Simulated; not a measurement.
Base system: ZrS2 in the CdI2 type structure (space group P-3m1, No. 164; a = 3.635 Å, c = 5.720 Å; layered, stacked along the Cartesian z axis).

Structures relaxed with PBE-D3(BJ) (plane waves to 420 eV, PAW, spin-orbit coupling left out).

Base:

Simulated powder pattern, Cu Kα1, λ = 1.54056 Å (kinematic, ideal powder, no thermal factors, no anomalous dispersion; the 8 strongest lines at most, above 2 %, up to 2θ = 90°):

| 2θ (°) | I/Imax (%) | hkl |
|---|---|---|
| 15.48 | 69 | (001) |
| 28.33 | 20 | (100) |
| 32.44 | 100 | (011) |
| 42.68 | 59 | (102) |
| 50.15 | 29 | (110) |
| 52.81 | 17 | (111) |
| 56.37 | 18 | (103) |
| 61.01 | 15 | (201) |

After one change:

Simulated powder pattern, Cu Kα1, λ = 1.54056 Å (kinematic, ideal powder, no thermal factors, no anomalous dispersion; the 8 strongest lines at most, above 2 %, up to 2θ = 90°):

```tsv
2θ (°)	I/Imax (%)
15.90	61
28.57	20
32.87	100
43.52	57
50.61	28
53.39	15
57.74	15
61.67	15
```

Problem. Name the change that was made.
(A) pressure 1.8 GPa
(B) pressure 45 GPa
(C) pressure 18 GPa
(D) pressure 9 GPa

Solution. A, pressure 1.8 GPa. Its volume per atom is 20.88 Å³ against 21.81 Å³, and its space group is P-3m1 (No. 164).

The mesh was chosen for an insulator and is coarse for the gapless case. Load acts through the strain it causes; cell and atoms are relaxed under it. Stability against distortions was not tested. Competing high-pressure phases were not computed. The final runs are not spin-polarised.

The program is a quantum-chemistry and plane-wave code.
